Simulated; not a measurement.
Take SnSe2 in the CdI2 type structure (space group P-3m1, No. 164; a = 3.840 Å, c = 6.007 Å; layered, stacked along the Cartesian z axis) as the base. Axes: x lies along a and z along c of the hexagonal cell.

Calculations: unnamed code, PBE-D3(BJ), PAW, cutoff 420 eV, no SOC.

Before the change:

The gap character is indirect, K–Γ (79 % along) → k = (0, 0.400, 1/3) in the run's primitive reciprocal basis. The latter is a point of the 10 × 10 × 6 k-mesh, so it places the conduction band minimum only to within the mesh spacing.

It is then changed as follows: biaxial strain +0.50 %, plane normal [001], relaxed out of plane (Cartesian); in-plane vectors clamped, the third vector and the atoms free.

Problem. How does this affect the out-of-plane strain?

Solution. The out-of-plane strain is -0.57 %.

Problem. Predict the new gap character.

Solution. The gap character does not change: the gap stays indirect, with the valence band maximum on K–Γ (79 % along) and the conduction band minimum at a mesh point equivalent by symmetry to the one before. A shift smaller than the mesh spacing would not show.

Whether these cells are dynamically stable was not tested.
